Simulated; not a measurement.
**Pressure series in Na2S**

The reference is Na₂S in the anti-fluorite structure (space group Fm-3m, No. 225; a = 6.568 Å).

Cell and atoms are relaxed at each pressure.

Level of theory: PBE (PAW, scalar-relativistic without spin-orbit coupling).

Notes on the quantities. enthalpy: H = E + PV relative to the base's energy.

```csv
case,band gap,volume per atom,width of the top valence band,enthalpy
base,2.45 eV,23.61 Å³,0.57 eV,–
pressure −2 GPa,[?],[?],[?],-0.31 eV/atom
pressure −1 GPa,2.32 eV,24.54 Å³,0.55 eV,-0.15 eV/atom
pressure 0.3 GPa,2.48 eV,23.37 Å³,0.58 eV,+0.04 eV/atom
pressure 0.7 GPa,2.53 eV,23.06 Å³,0.59 eV,+0.10 eV/atom
pressure 1.5 GPa,2.61 eV,22.50 Å³,0.60 eV,+0.22 eV/atom
pressure 3 GPa,2.75 eV,21.61 Å³,0.62 eV,+0.42 eV/atom
pressure 5 GPa,2.91 eV,20.66 Å³,0.65 eV,+0.69 eV/atom
pressure 10 GPa,3.25 eV,18.93 Å³,0.70 eV,+1.30 eV/atom
```

Q: What belongs in the blanks?

A: 
- pressure −2 GPa, band gap: 2.18 eV
- pressure −2 GPa, volume per atom: 25.72 Å³
- pressure −2 GPa, width of the top valence band: 0.53 eV

Load acts through the strain it causes; cell and atoms are relaxed under it. Stability against distortions was not tested. Competing high-pressure phases were not computed.
